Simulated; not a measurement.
Start from ZrB$_{2}$ (space group P6/mmm, No. 191; a = 3.155 Å, c = 3.506 Å; relaxed with 0.1 eV smearing). Axes: x lies along a and z along c of the hexagonal cell.

Computed with PBEsol/PAW, no SOC.

Now apply this change: uniaxial strain ε_xx = −1.00 %, all other strain components held at zero, atoms relaxed at fixed cell.

### Question
Predict the stress tensor and what it implies for the stiffness.

### Answer
Stress of the strained cell less that of the base (GPa, compression positive):
```
    6.1     0.0     0.0
    0.0     0.6     0.0
    0.0     0.0     1.3
```

Then −Δσ_ii/ε with ε = -0.0100 gives relaxed-ion elastic constants: C11 ≈ 606 GPa, C12 ≈ 58 GPa and C13 ≈ 133 GPa.

Stability against distortions was not tested. The final runs are not spin-polarised.
